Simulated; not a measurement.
**Cl on the unreconstructed (0001) surface of Nb2AlC (top plane Al), one in a 1x1 cell, started at the site 'bridge Al-Al (span 3.1 Å)'**

Calculation: PBE (plane waves to 420 eV, PAW).

Slab: 10 atoms, 13.9 Å thick at the start under the adsorbate; k 10x10x1, smearing 0.1 eV, dipole-corrected; 4 atoms held, the rest relaxed; start symmetry kept, larger cells not searched; no spin, no spin-orbit, no U, no dispersion correction.

```json
{
  "adsorption energy against ½ Cl2(g)": "-2.26 eV",
  "work_function_of_the_top_face": "4.78 eV",
  "change_of_the_work_function": "0.65 eV",
  "shift_of_the_top_vacuum_level_against_the_same_slab_when_clean": "0.65 eV",
  "energy_released_by_relaxation": "0.20 eV",
  "height_of_the_binding_atom_over_the_top_host_atoms": "3.194 bohr",
  "nearest_host_atoms_of_the_binding_atom": "Al at 2.47 Å, Nb at 4.31 Å, C at 5.14 Å",
  "host_atoms_bonded_to_the_adsorbate_at_the_end": "Al",
  "largest_move_of_a_host_atom": "0.03 Å",
  "note": "the adsorbate left its starting site by 0.9 Å",
  "cost": "very roughly 3 core-minutes"
}
```

Negative values mean binding.
